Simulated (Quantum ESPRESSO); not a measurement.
Worked example: self-consistent single point of CoSn (P6/mmm, 6 atoms in the cell) in Quantum ESPRESSO

Computed with PBE, PSlibrary PAW (PBE) pseudopotentials (plane waves; Quantum ESPRESSO).

The input file:

```fortran
&CONTROL
  calculation = 'scf'
  prefix = 'CoSn'
  outdir = './tmp/'
  pseudo_dir = './'
  tprnfor = .true.
  tstress = .true.
/
&SYSTEM
  ibrav = 0
  nat = 6
  ntyp = 2
  ecutwfc = 55
  ecutrho = 330
  occupations = 'smearing'
  smearing = 'fermi-dirac'
  degauss = 0.0073499
/
&ELECTRONS
  conv_thr = 1.0d-9
/
ATOMIC_SPECIES
Co    58.9332  Co.pbe-n-kjpaw_psl.1.0.0.UPF
Sn   118.7100  Sn.pbe-dn-kjpaw_psl.1.0.0.UPF
CELL_PARAMETERS {bohr}
   9.9165532315     0.0000000000     0.0000000000
  -4.9582766157     8.5879870164     0.0000000000
   0.0000000000     0.0000000000     7.9157717182
ATOMIC_POSITIONS {crystal}
Co    0.0000000000    0.5000000000    0.0000000000
Co    0.5000000000    0.0000000000    0.0000000000
Co    0.5000000000    0.5000000000    0.0000000000
Sn    0.6666666667    0.3333333333    0.5000000000
Sn    0.3333333333    0.6666666667    0.5000000000
Sn    0.0000000000    0.0000000000    0.0000000000
K_POINTS {automatic}
6 6 7  0 0 0
```

Output, abridged:

```
     file Co.pbe-n-kjpaw_psl.1.0.0.UPF: wavefunction(s)  4S 3D renormalized
     file Sn.pbe-dn-kjpaw_psl.1.0.0.UPF: wavefunction(s)  5S 5P 4D renormalized
     Message from routine setup:
     using ibrav=0 with symmetry is DISCOURAGED, use correct ibrav instead
     G-vector sticks info
     --------------------
     sticks:   dense  smooth     PW     G-vecs:    dense   smooth      PW
     Sum        2233    1495    433                68169    37171    5685

     bravais-lattice index     =            0
     lattice parameter (alat)  =       9.9166  a.u.
     unit-cell volume          =     674.1327 (a.u.)^3
     number of atoms/cell      =            6
     number of atomic types    =            2
     number of electrons       =        69.00
     number of Kohn-Sham states=           42
     kinetic-energy cutoff     =      55.0000  Ry
     charge density cutoff     =     330.0000  Ry
     scf convergence threshold =      1.0E-09
     mixing beta               =       0.7000
     number of iterations used =            8  plain     mixing
     Exchange-correlation= SLA  PW   PBX  PBC
                           (   1   4   3   4   0   0   0)

     crystal axes: (cart. coord. in units of alat)
               a(1) = (   1.000000   0.000000   0.000000 )
               a(2) = (  -0.500000   0.866025   0.000000 )
               a(3) = (   0.000000   0.000000   0.798238 )

     reciprocal axes: (cart. coord. in units 2 pi/alat)
               b(1) = (  1.000000  0.577350 -0.000000 )
               b(2) = (  0.000000  1.154701  0.000000 )
               b(3) = (  0.000000 -0.000000  1.252759 )

     ./Co.pbe-n-kjpaw_psl.1.0.0.UPF
     Pseudo is Projector augmented-wave + core cor, Zval =  9.0
     Shape of augmentation charge: PSQ
     Using radial grid of 1193 points,  6 beta functions with:
     Q(r) pseudized with 0 coefficients

     ./Sn.pbe-dn-kjpaw_psl.1.0.0.UPF
     Pseudo is Projector augmented-wave + core cor, Zval = 14.0
     Shape of augmentation charge: PSQ
     Using radial grid of 1243 points,  6 beta functions with:
     Q(r) pseudized with 0 coefficients

     atomic species   valence    mass     pseudopotential
     Co                9.00    58.93320     Co( 1.00)
     Sn               14.00   118.71000     Sn( 1.00)

     24 Sym. Ops., with inversion, found

   Cartesian axes

     site n.     atom                  positions (alat units)
         1        Co     tau(   1) = (  -0.2500000   0.4330127   0.0000000  )
         2        Co     tau(   2) = (   0.5000000   0.0000000   0.0000000  )
         3        Co     tau(   3) = (   0.2500000   0.4330127   0.0000000  )
         4        Sn     tau(   4) = (   0.5000000   0.2886751   0.3991191  )
         5        Sn     tau(   5) = (  -0.0000000   0.5773503   0.3991191  )
         6        Sn     tau(   6) = (   0.0000000   0.0000000   0.0000000  )

     number of k points=    28  Fermi-Dirac smearing, width (Ry)=  0.0073
                       cart. coord. in units 2pi/alat
        k(    1) = (   0.0000000   0.0000000   0.0000000), wk =   0.0079365
        k(    2) = (   0.0000000   0.0000000   0.1789656), wk =   0.0158730
        k(    3) = (   0.0000000   0.0000000   0.3579311), wk =   0.0158730
   [... 25 lines left out ...]

     Dense  grid:    68169 G-vectors     FFT dimensions: (  60,  60,  45)

     Smooth grid:    37171 G-vectors     FFT dimensions: (  48,  48,  40)

     Initial potential from superposition of free atoms

     starting charge      68.9951, renormalised to      69.0000

     Self-consistent Calculation

     iteration #  1     ecut=    55.00 Ry     beta= 0.70
     Davidson diagonalization with overlap
     ethr =  1.00E-02,  avg # of iterations =  2.4

     total energy              =   -1809.54281819 Ry
     estimated scf accuracy    <       3.77586792 Ry

     iteration #  2     ecut=    55.00 Ry     beta= 0.70
     Davidson diagonalization with overlap
     ethr =  5.47E-03,  avg # of iterations =  6.6

     total energy              =   -1804.84953947 Ry
     estimated scf accuracy    <      84.82035693 Ry

     iteration #  3     ecut=    55.00 Ry     beta= 0.70
     Davidson diagonalization with overlap
     ethr =  5.47E-03,  avg # of iterations =  5.8

     total energy              =   -1812.35840004 Ry
     estimated scf accuracy    <       0.14085894 Ry

   [... 13 blocks of this kind left out ...]

     iteration # 17     ecut=    55.00 Ry     beta= 0.70
     Davidson diagonalization with overlap
     ethr =  2.99E-11,  avg # of iterations =  4.1

     total energy              =   -1812.37030424 Ry
     estimated scf accuracy    <          8.0E-09 Ry

     iteration # 18     ecut=    55.00 Ry     beta= 0.70
     Davidson diagonalization with overlap
     ethr =  1.16E-11,  avg # of iterations =  1.2

     End of self-consistent calculation

          k = 0.0000 0.0000 0.0000 (  4633 PWs)   bands (ev):

    -7.8322  -7.7287  -7.7287  -7.7266  -7.7266  -7.6489  -7.6323  -7.6323
    -7.6040  -7.6040  -7.5802  -7.5802  -7.5357  -7.5357  -7.4879   2.1647
     6.8834   8.4250   9.5378   9.5378  10.2333  10.6282  10.9953  10.9953
    11.0867  11.6475  11.6475  12.0734  12.0734  13.2283  13.2283  13.2326
    13.2875  13.2875  14.2120  14.3457  15.1066  15.1066  16.6676  17.3725
    18.9091  18.9091

          k = 0.0000 0.0000 0.1790 (  4639 PWs)   bands (ev):

    -7.8285  -7.7291  -7.7291  -7.7281  -7.7281  -7.6449  -7.6449  -7.6434
    -7.6009  -7.6009  -7.5717  -7.5717  -7.5360  -7.5360  -7.4856   2.3443
     6.7259   8.3081   9.7357   9.7357   9.8000  10.4938  11.0374  11.0374
    11.4527  11.6467  11.6467  12.0947  12.0947  13.2226  13.2299  13.2299
    13.2696  13.2696  14.2121  14.3287  14.8283  14.8283  16.6937  17.6538
    18.0202  18.4014

   [... 26 blocks of this kind left out ...]

     the Fermi energy is    13.7703 ev

!    total energy              =   -1812.37030424 Ry
     estimated scf accuracy    <          2.0E-10 Ry
     smearing contrib. (-TS)   =      -0.00960481 Ry
     internal energy E=F+TS    =   -1812.36069943 Ry

     The total energy is F=E-TS. E is the sum of the following terms:
     one-electron contribution =    -147.76655598 Ry
     hartree contribution      =     152.00775299 Ry
     xc contribution           =    -242.98549137 Ry
     ewald contribution        =    -471.12987171 Ry
     one-center paw contrib.   =   -1102.48653336 Ry

     convergence has been achieved in  18 iterations

     Forces acting on atoms (cartesian axes, Ry/au):

     atom    1 type  1   force =     0.00000000    0.00000000    0.00000000
   [... zero for the other atoms too ...]

     Total force =     0.000000     Total SCF correction =     0.000000

          total   stress  (Ry/bohr**3)                   (kbar)     P=       30.70
   0.00018163  -0.00000000   0.00000000           26.72       -0.00        0.00
  -0.00000000   0.00018163   0.00000000           -0.00       26.72        0.00
   0.00000000  -0.00000000   0.00026284            0.00       -0.00       38.67

   JOB DONE.
```

The run converged in 18 iterations.

The starting cell comes from a database of computed structures (which also holds hypothetical and non-ambient phases and stackings), without a prior relaxation at this level. Its lattice was rescaled by a random factor within 2.5 % of one. Spin polarisation is off. With a pressure of about 3 GPa the cell is away from its equilibrium volume at this level.

Cost on one core of a shared machine: roughly 2 min.
